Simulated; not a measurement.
**A computed series for CsPbCl3: response to strain**

The reference is CsPbCl$_{3}$ in the cubic perovskite structure (space group Pm-3m, No. 221; a = 5.7356 Å). Axes: x, y, z lie along the cube axes.

Strains are applied to the cell and any free atomic positions relax.

Calculations: PBE, PAW, 420 eV (no spin-orbit coupling).

Notes on the quantities. pressure: mean of the normal stresses, compression positive.

```csv
variant,hole mass,band gap,pressure,volume per atom
base,0.22 mₑ (at R),2.21 eV,0.00 GPa,37.74 Å³
uniaxial strain ε_zz = −3.00 %,"0.18 mₑ along z, 0.22 mₑ across (at R)",[?],0.76 GPa,36.60 Å³
uniaxial strain ε_zz = −2.40 %,"0.18 mₑ along z, 0.22 mₑ across (at R)",[?],0.59 GPa,36.83 Å³
uniaxial strain ε_zz = −1.80 %,"0.19 mₑ along z, 0.22 mₑ across (at R)",[?],0.43 GPa,37.06 Å³
uniaxial strain ε_zz = −1.20 %,"0.20 mₑ along z, 0.22 mₑ across (at R)",2.14 eV,[?],37.28 Å³
uniaxial strain ε_zz = −0.60 %,–,2.17 eV,0.13 GPa,37.51 Å³
```

### Question
Fill in the withheld entries from the trend.

### Answer

- uniaxial strain ε_zz = −3.00 %, band gap: 2.01 eV
- uniaxial strain ε_zz = −2.40 %, band gap: 2.05 eV
- uniaxial strain ε_zz = −1.80 %, band gap: 2.10 eV
- uniaxial strain ε_zz = −1.20 %, pressure: 0.28 GPa

With Pb present, leaving out spin-orbit coupling can change the band edges. Effective masses come from finite differences of ±0.01 Å⁻¹. Whether these cells are dynamically stable was not tested. Many cubic perovskites are stable only at high temperature; tilts and polar distortions were not tested. This is not the structure that CsPbCl3 has at room temperature and ambient pressure.
